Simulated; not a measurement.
Cost and result by functional for the adsorption energy of Cl on the 1x1 (001) surface of C54 TiSi2 (cut with top plane 2 Si + Ti), one in a 1x1 cell, started at the site 'top Si', in the program (plane waves, PAW). Single points on the PBE structure, on one kind of machine; costs are rough ratios of the slab run's core time (references not counted) to the cheapest single point. r2SCAN's cost holds its higher cutoff (500 against 420 eV). Differences are taken against r2SCAN for comparison alone: no measured value is at hand, so the table doesn't rank accuracy.

Host crystal: C54 TiSi2, a metal or without a clear band gap (PBE).

Slab: 13 atoms, 6.4 Å thick at the start under the adsorbate (thin: gaps and levels are the slab's own); k 8x8x1, smearing 0.1 eV, dipole-corrected; 6 atoms held, the rest relaxed; no symmetry held; no spin, no spin-orbit, no U, no dispersion correction. At the end it is bonded to Ti. In PBE it is, or lies within 0.03 eV of, the lowest of the starts that converged. These notes are the PBE run's. Adsorption energies are against ½ Cl2(g). A negative adsorption energy means that the adsorbate is more stable on the surface than in its reference.

```csv
functional,relative cost,adsorption energy (eV),less r2SCAN (eV)
RPBE,1,-2.41,0.41
r2SCAN,2,-2.83,0.00
PBE (the relaxed run's value),–,-2.55,0.28
```

The values span 0.41 eV, while the single points' costs differ by a factor of roughly 2. Differences are of unrounded values.

The program is an electronic-structure code.
